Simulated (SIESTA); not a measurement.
Worked example: relaxation of cell and atoms of C₃N₄ (P3_1, 21 atoms in the cell) in SIESTA.

Level of theory: GGA PBEsol, numerical atomic orbitals DZP, PseudoDojo PBEsol standard norm-conserving potentials (rewritten from UPF to PSML) (SIESTA).

```xyz
21
Lattice="4.7159 0.0000 0.0000 -2.3579 4.0841 0.0000 0.0000 0.0000 10.1890" Properties=species:S:1:pos:R:3 pbc="T T T"
C      1.6543     3.9691     3.2792
C     -1.9065     3.5322     6.6755
C      0.2522     0.6668    10.0719
C      0.4047     1.8149     3.3927
C      0.5838     3.5271     6.7890
C     -0.9885     2.8261    10.1854
C      2.8981     1.8228     3.5154
C      1.6882     1.5984     6.9117
C      2.4875     0.6628     0.1191
N      4.0380     0.1043     6.3881
N      2.6065     3.4449     9.7844
N      0.4293     0.5349     2.9918
N      0.5553     2.2522     7.1889
N      0.1298     3.4389     0.3963
N     -0.6851     2.4771     3.7926
N      2.8413     2.2228     6.7966
N      1.3702     1.3492     0.0040
N      2.8623     0.5120     3.4003
N      1.6591     2.5391     3.4011
N      1.6874     0.1673     6.7974
N      3.7273     1.3777     0.0048
```

Reference input (self-consistent single point, DFT, GGA PBEsol, numerical atomic orbitals DZP, PseudoDojo PBEsol standard norm-conserving potentials (rewritten from UPF to PSML)): XC.functional = GGA; XC.authors = PBEsol; potentials = PseudoDojo PBEsol standard; PAO.BasisSize = DZP; PAO.EnergyShift = 0.01 Ry; MeshCutoff = 350 Ry; kgrid.MonkhorstPack = 5 5 2; OccupationFunction = FD; ElectronicTemperature = 20 meV; MaxSCFIterations = 150; SCF.Mixer.Method = Broyden; SCF.Mixer.Weight = 0.2. This run's input differs from it in these lines:

```diff
@@ -60,2 +60,7 @@
 Diag.ParallelOverK           true
+MD.TypeOfRun                 Broyden
+MD.Steps                     40
+MD.MaxForceTol               0.02 eV/Ang
+MD.VariableCell              true
+MD.MaxStressTol              0.05 GPa
 WriteForces                  true
```

The program printed (abridged):

```
        iscf     Eharris(eV)        E_KS(eV)     FreeEng(eV)     dDmax    Ef(eV) dHmax(eV)
   scf:    1    -4775.432394    -4825.142740    -4825.142740  1.790356 -5.939659  5.154537
   scf:    2    -4839.006867    -4833.455601    -4833.455601  0.052111 -4.440570  2.043693
   scf:    3    -4835.269444    -4834.796810    -4834.796810  0.038407 -4.341818  0.556629
   scf:    4    -4834.953157    -4834.889648    -4834.889648  0.020278 -4.242024  0.201049
   scf:    5    -4834.888930    -4834.896486    -4834.896486  0.007364 -4.212109  0.165184
   scf:    6    -4834.911076    -4834.907231    -4834.907231  0.004148 -4.200120  0.020495
   scf:    7    -4834.907670    -4834.907488    -4834.907488  0.001243 -4.202618  0.015904
   scf:    8    -4834.907573    -4834.907560    -4834.907560  0.000492 -4.204714  0.002269
   scf:    9    -4834.907564    -4834.907562    -4834.907562  0.000101 -4.204862  0.002341
   scf:   10    -4834.907565    -4834.907564    -4834.907564  0.000052 -4.204723  0.000406
   scf:   11    -4834.907564    -4834.907564    -4834.907564  0.000017 -4.204752  0.000185
   scf:   12    -4834.907564    -4834.907564    -4834.907564  0.000011 -4.204764  0.000122
   scf:   13    -4834.907564    -4834.907564    -4834.907564  0.000008 -4.204764  0.000091
SCF Convergence by DM+H criterion
max |DM_out - DM_in|         :     0.0000075492
max |H_out - H_in|      (eV) :     0.0000910739
SCF cycle converged after 13 iterations

Using DM_out to compute the final energy and forces

siesta: E_KS(eV) =            -4834.9076

siesta: E_KS - E_eggbox =     -4834.9076

siesta: Atomic forces (eV/Ang):
     1    0.097080   -0.603420    0.023071
     2    0.474318    0.385310    0.023118
     3   -0.570829    0.217643    0.022910
   [... 18 lines left out ...]
   Tot    0.000002   -0.000005    0.003634
   Max    0.934632
   Res    0.392253    sqrt( Sum f_i^2 / 3N )
   Max    0.934632    constrained

Stress tensor Voigt[x,y,z,yz,xz,xy] (kbar):      -41.67      -41.65       18.08        0.00        0.00        0.01
(Free)E + p*V (eV/cell)    -4832.2443
Target enthalpy (eV/cell)    -4834.9076

   [... lines left out ...]
siesta: Pressure (static):         21.74421533  kBar
siesta: Pressure (total):         21.74421533  kBar
No target stress found, assuming hydrostatic MD.TargetPressure.
Target stress (kBar)
outcell: Cell volume (Ang**3)        :    183.6341
        iscf     Eharris(eV)        E_KS(eV)     FreeEng(eV)     dDmax    Ef(eV) dHmax(eV)
siesta: Pressure (static):          0.02289877  kBar
siesta: Pressure (total):          0.02289877  kBar
outcell: Cell volume (Ang**3)        :    183.6341
siesta: FreeEng =     -4835.092375
   [... lines left out ...]
siesta:    -0.000173    0.000088   -0.000017
siesta:     0.000088   -0.000028   -0.000012
siesta:    -0.000017   -0.000012    0.000159

siesta: Cell volume =        183.634057 Ang**3

siesta: Pressure (static):
siesta:                Solid            Molecule  Units
siesta:           0.00000016         -0.00000294  Ry/Bohr**3
siesta:           0.00001429         -0.00027037  eV/Ang**3
siesta:           0.02289877         -0.43317875  kBar
```

The run converged. 

Summary of the result:
- Free energy E − TS = -4835.0924 eV
- Top of the valence band (on the code's own zero) = -5.22 eV
- Gap on the k-point mesh = 2.05 eV
- Pressure = 0.00 GPa
- Largest force (vector length) = 0.019 eV/Å
- Final cell = a = 4.7173 Å, b = 4.7175 Å, c = 9.5280 Å, α = β = 90.00°, γ = 120.00°
- Final volume per atom = 8.74 Å³
- Relaxation steps = 19

The starting cell comes from a database of computed structures (which also holds hypothetical and non-ambient phases and stackings), without a prior relaxation at this level. The crystal is made of buckled layers stacked along c. No dispersion correction was used, and basis-set superposition error in the DZP basis can pull the layers together, so the shortening of c from 10.19 to 9.53 Å, and the volume with it, is not a reliable prediction of the layer spacing.

Cost on one core of a shared machine: roughly 20 min.
